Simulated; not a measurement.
Adsorption energy and surface dipole of H on the 1x1 (100) surface of monoclinic ZrO2 (cut with top plane 2 O), one in a 1x1 cell, started at the site 'top O', worked from the runs' numbers; total energies count from the potentials' own zero.

Host crystal: monoclinic ZrO2, with a band gap (PBE, scalar-relativistic without spin-orbit coupling).

The numbers are results of PBE (plane waves to 420 eV, PAW), not measurements.

Slab: 25 atoms, 9.4 Å thick at the start under the adsorbate (thin: gaps and levels are the slab's own); k 4x4x1, smearing 0.01 eV, dipole-corrected; 12 atoms held, the rest relaxed; no symmetry held; spin-polarised, no spin-orbit, no U, no dispersion correction. The starting moment vanished. At the end it is bonded to O. In PBE it is, or lies within 0.03 eV of, the lowest of the starts that converged.

```csv
quantity,value
slab with the adsorbate,-42602.482 eV
"clean slab, same cell and mesh",-42587.328 eV
"reference, ½ H2(g)",-15.872 eV
area of the cell,28.19 Å²
change of the step from the bottom to the top vacuum level,-1.578 eV
```

Question: What is the adsorption energy against this reference?

Answer: E(slab + adsorbate) − E(slab) − E(reference) = 0.72 eV, so in this state the adsorbate is less stable than in the reference, at a coverage of 3.55 a nm².

Question: What dipole does adsorption add to the slab along the outward normal (Helmholtz relation, ε₀ = 0.005526 e/(V·Å))?

Answer: p = −ε₀·A·ΔV = 0.246 e·Å = 1.18 D; its positive end points to the vacuum, which lowers the vacuum level.
